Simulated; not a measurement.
**The (111) surface of silicon, Ge on all atoms bonded under the surface atoms, Cl on every dangling bond (bottom of the slab: built like the top, H on every dangling bond, free)**

All values below come from PBE (plane waves to 420 eV, PAW).

Model: 10-atom slab, 13.9 Å thick at the start with caps and adatoms (thin: gaps and levels are the slab's own), 9x9x1 mesh, Fermi-Dirac 0.025 eV, dipole correction, 2 atoms held, the rest relaxed; start symmetry kept, larger cells not searched; no spin, no spin-orbit, no U. In PBE it is, or lies within 0.01 eV a 1x1 cell of, the lowest of the 3 structures of its composition computed so far; subsurface sites and larger cells were not tried.

```json
{
  "gap_of_the_slab_on_its_k_mesh": "0.76 eV",
  "highest_filled_level_below_the_top_vacuum_level": "5.53 eV",
  "energy_released_by_relaxation": "0.049 eV",
  "cost": "around 50 core-seconds (rough)"
}
```
